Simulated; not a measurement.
**Point defect Ir vacancy + N interstitial in fcc Ir**

Calculation: PBE, PAW (plane waves to 420 eV). Details: 32-site cell; 6×6×6 shifted k-points; start: the Ir site; off centre in the vacancy; no spin–orbit coupling; energies good to tenths of an eV; the relaxation kept the symmetry of the starting site; relaxed from one start, so a lower configuration may exist.

Neighbours after relaxation, in Å: of the emptied site: N 1.04; of the N atom: Ir 2.11, Ir 2.11, Ir 2.11, Ir 2.11.

Formation energies E_f are those of the neutral cell. Chemical conditions: host crystal and elements as references (Δμ(Ir) = 0.00 eV, Δμ(N) = 0.00 eV; N taken from its element, since no compound that bounds it was computed at this level; only phases computed here count, gases as isolated molecules at 0 K). Reference phases: Ir: fcc Ir, N: N2 molecule in a box.

```json
[
 {"charge": "0", "moment (μB)": "not spin-polarised", "point group": "C4v", "largest move off a lattice site (Å)": "0.08", "E_f, host crystal and elements as references (eV)": "4.18"}
]
```

Point groups are those of the whole cell at tolerances of 0.03 and 0.1 Å ("near" where only the looser one holds); none is given for unsettled states.
